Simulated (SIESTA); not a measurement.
**Short convergence ladders for Bi2Se3 (R3m, 5 atoms in the cell)**

```yaml
crystal:
  lattice:
    - [9.66929, -2.08035, 0.00000]
    - [9.66929, 2.08035, 0.00000]
    - [9.22170, 0.00000, 3.57537]
  atoms:
    - { symbol: Bi, position: [0.40274, 0.40274, 0.40274] }
    - { symbol: Bi, position: [0.59900, 0.59900, 0.59900] }
    - { symbol: Se, position: [0.00000, 0.00000, 0.00000] }
    - { symbol: Se, position: [0.21200, 0.21200, 0.21200] }
    - { symbol: Se, position: [0.78800, 0.78800, 0.78800] }
```

Base method: SIESTA with GGA PBE, numerical atomic orbitals DZP, PseudoDojo PBE standard norm-conserving potentials (rewritten from UPF to PSML).

Base settings: XC.functional = GGA; XC.authors = PBE; potentials = PseudoDojo PBE standard; PAO.BasisSize = DZP; PAO.EnergyShift = 0.01 Ry; MeshCutoff = 300 Ry; kgrid.MonkhorstPack = 3 3 3; OccupationFunction = FD; ElectronicTemperature = 20 meV; MaxSCFIterations = 150.

Core times come from one kind of shared machine, to one figure; runs under 30 s give none.

**The cutoff of the real-space grid**

The second cell is the first with its lattice scaled by 0.98.

The k-point mesh stays at the base's, so the ladder's end is converged at best in this setting alone.

Only quantities that move along the ladder and can be compared are tabulated; the gap is left out on so coarse a mesh.

| MeshCutoff | free energy less the last step's (meV/atom) | energy of the compressed cell less the first (meV/atom) | pressure (GPa) | largest difference of a force vector from the last step's (eV/Å) |
|---|---|---|---|---|
| 105 Ry (108 Ry used) | -182.62 | 83.17 | 5.55 | 0.116 |
| 165 Ry (192 Ry used) | -34.06 | 68.76 | 4.14 | 0.007 |
| 300 Ry (300 Ry used) | -6.69 | 65.64 | 3.85 | 0.002 |
| 360 Ry (432 Ry used) | 0.00 | 62.25 | 3.77 | 0.000 |

Coarsest MeshCutoff that holds the energy of the compressed cell less the first within 2 meV/atom: not settled: the last two steps still differ by 3.4 meV/atom, over half the tolerance, so the ladder does not show it.

Coarsest MeshCutoff that holds the free energy within 5 meV/atom: not settled: the last two steps still differ by 6.7 meV/atom, over half the tolerance, so the ladder does not show it.

Coarsest MeshCutoff that holds the pressure within 0.5 GPa of the last step, with all finer ones: 165 Ry (192 Ry used); the step before is off by 1.8 GPa.

**The cutoff for other potential files**

Level: DFT, GGA PBE, numerical atomic orbitals DZP, PseudoDojo PBE stringent norm-conserving potentials (rewritten from UPF to PSML).

In this ladder: pseudopotentials = PseudoDojo PBE stringent. SIESTA generates the DZP orbitals anew from these potentials, so the change in pressure from the first ladder can't be put down to the potentials alone.

The k-point mesh stays at the base's, so the ladder's end is converged at best in this setting alone.

Only quantities that move along the ladder and can be compared are tabulated; the gap is left out on so coarse a mesh.

| MeshCutoff | free energy less the last step's (meV/atom) | pressure (GPa) | largest difference of a force vector from the last step's (eV/Å) | core time / last (rough) |
|---|---|---|---|---|
| 135 Ry (156 Ry used) | -240.75 | -0.52 | 1.913 | 0.2 |
| 210 Ry (243 Ry used) | -47.83 | -2.93 | 0.182 | 0.3 |
| 255 Ry (277 Ry used) | -28.69 | -3.27 | 0.054 | 0.3 |
| 360 Ry (432 Ry used) | -3.40 | -3.59 | 0.049 | 0.7 |
| 600 Ry (623 Ry used) | 0.00 | -3.60 | 0.000 | 1 |

Coarsest MeshCutoff that holds the pressure within 0.2 GPa of the last step, with all finer ones: 360 Ry (432 Ry used); the step before is off by 0.33 GPa.

Coarsest MeshCutoff that holds the free energy within 5 meV/atom: not settled: the last two steps still differ by 3.4 meV/atom, over half the tolerance, so the ladder does not show it.

Coarsest MeshCutoff that holds the forces within 0.02 eV/Å: not settled: the last two steps still differ by 0.049 eV/Å, over half the tolerance, so the ladder does not show it.

**The setting basis size**

Level: DFT, GGA PBE, numerical atomic orbitals from SZ to TZDP, PseudoDojo PBE standard norm-conserving potentials (rewritten from UPF to PSML).

Moved along: PAO.BasisSize.

The second cell is the first with its lattice scaled by 0.98.

The mesh stays at the base's, so the ladder's end is converged at best in this setting alone.

The sets are ordered by size and need not be nested.

Only quantities that move along the ladder and can be compared are tabulated; the gap is left out on so coarse a mesh.

| basis (functions) | energy of the compressed cell less the first (meV/atom) | pressure (GPa) | largest difference of a force vector from the last step's (eV/Å) |
|---|---|---|---|
| SZ (45) | 85.67 | 5.32 | 0.924 |
| DZ (65) | 54.30 | 2.84 | 0.524 |
| SZP (70) | 68.31 | 3.91 | 0.606 |
| DZP (90) | 65.64 | 3.85 | 0.301 |
| TZDP (135) | 48.21 | 2.42 | 0.000 |

Coarsest basis (functions) that holds the forces within 0.02 eV/Å: not settled: the last two steps still differ by 0.30 eV/Å, over half the tolerance, so the ladder does not show it.

Coarsest basis (functions) that holds the energy of the compressed cell less the first within 2 meV/atom: not settled: the last two steps still differ by 17 meV/atom, over half the tolerance, so the ladder does not show it.

Coarsest basis (functions) that holds the pressure within 1 GPa: not settled: the last two steps still differ by 1.4 GPa, over half the tolerance, so the ladder does not show it.

On the base run: the starting cell has typed, rounded lattice constants, without a prior relaxation at this level. Its lattice was rescaled by up to half a per cent. One atom was moved a little off its site on purpose. Values carry the incompleteness of an atom-centred basis. In the base run, with a pressure of about 4 GPa the cell is away from its equilibrium volume at this level. In the base run, forces exceed 1 eV/Å.
